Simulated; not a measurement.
The starting structures come from a database of crystals and need not be the phases stable at ambient conditions.

 Where the default PAW files enter, the runs use the earlier of the program's two default sets.

Here is the system:

```
CELL_PARAMETERS angstrom
      6.20322     0.00000     0.00000
      0.00000     6.20322     0.00000
      3.10161    -3.10161     5.95895
ATOMIC_POSITIONS crystal
  Ga 0.50000 0.50000 0.00000
  Ga 0.75000 0.75000 0.50000
  Hg 0.00000 0.00000 0.00000
  Te 0.39206 0.13692 0.72438
  Te 0.13692 0.88356 0.27562
  Te 0.88356 0.58746 0.72438
  Te 0.58746 0.39206 0.27562
```

Space group of this cell: I-4. The cell is taken as given.

Transport runs along the normal of the first two printed cell vectors, the (001) plane of the conventional cell.

No gap correction and no spin-orbit coupling; mid-gap values are interpolated between computed energies.

State the band gap and the smallest decay constant κ at mid-gap according to r2SCAN.

Gap 1.11 eV on a 6×6×6 mesh; κ = 0.116 1/Å, at the zone centre.
